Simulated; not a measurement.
**Response to strain in CsPbBr3**

Start from CsPbBr3 in the cubic perovskite structure (space group Pm-3m, No. 221; a = 5.7702 Å). Axes: x, y, z lie along the cube axes.

Strains are applied to the cell and any free atomic positions relax.

Computed with DFT with LDA, PAW potentials and a 420 eV plane-wave cutoff, scalar-relativistic without spin-orbit coupling.

Notes on the quantities. energy relative to the base: free energy F.

```json
[
 {"variant": "base", "band gap": "1.17 eV", "energy relative to the base": "0 meV/atom", "volume per atom": "38.42 Å³"},
 {"variant": "tensor shear ε_xy = +2.00 %", "band gap": "1.10 eV", "energy relative to the base": "+0.7 meV/atom", "volume per atom": "38.41 Å³"},
 {"variant": "tensor shear ε_xy = +1.67 %", "band gap": "1.11 eV", "energy relative to the base": "+0.5 meV/atom", "volume per atom": "38.41 Å³"},
 {"variant": "tensor shear ε_xy = +1.00 %", "band gap": "1.13 eV", "energy relative to the base": "+0.2 meV/atom", "volume per atom": "38.42 Å³"},
 {"variant": "tensor shear ε_xy = +0.33 %", "band gap": "1.15 eV", "energy relative to the base": "0.0 meV/atom", "volume per atom": "38.42 Å³"},
 {"variant": "tensor shear ε_xy = +1.33 %", "band gap": "1.12 eV", "energy relative to the base": "+0.3 meV/atom", "volume per atom": "38.42 Å³"},
 {"variant": "tensor shear ε_xy = +0.67 %", "band gap": "1.14 eV", "energy relative to the base": "+0.1 meV/atom", "volume per atom": "38.42 Å³"}
]
```

Spin-orbit coupling, missing from the scalar runs, can matter with Pb. Whether these cells are dynamically stable was not tested. Many cubic perovskites are stable only at high temperature; tilts and polar distortions were not tested. This is not the structure that CsPbBr3 has at room temperature and ambient pressure.
